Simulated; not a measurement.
Response to strain in AgCl

The reference is AgCl in the rock salt structure (space group Fm-3m, No. 225; a = 5.611 Å). Axes: x, y, z lie along the cube axes.

Strains are applied to the cell and any free atomic positions relax.

Method: PBE, PAW, 420 eV (no SOC).

Candidates:
(a) uniaxial strain ε_zz = −1.50 %
(b) uniaxial strain ε_zz = +1.00 %
(c) uniaxial strain ε_zz = −0.50 %

For the base:

```
Quantity              Result
-------------------  -------
Smallest direct gap  2.88 eV
```

Q: Order them by smallest direct gap, lowest first.

A: (b) uniaxial strain ε_zz = +1.00 % (2.86 eV), (c) uniaxial strain ε_zz = −0.50 % (2.90 eV), (a) uniaxial strain ε_zz = −1.50 % (2.93 eV)

Whether these cells are dynamically stable was not tested.
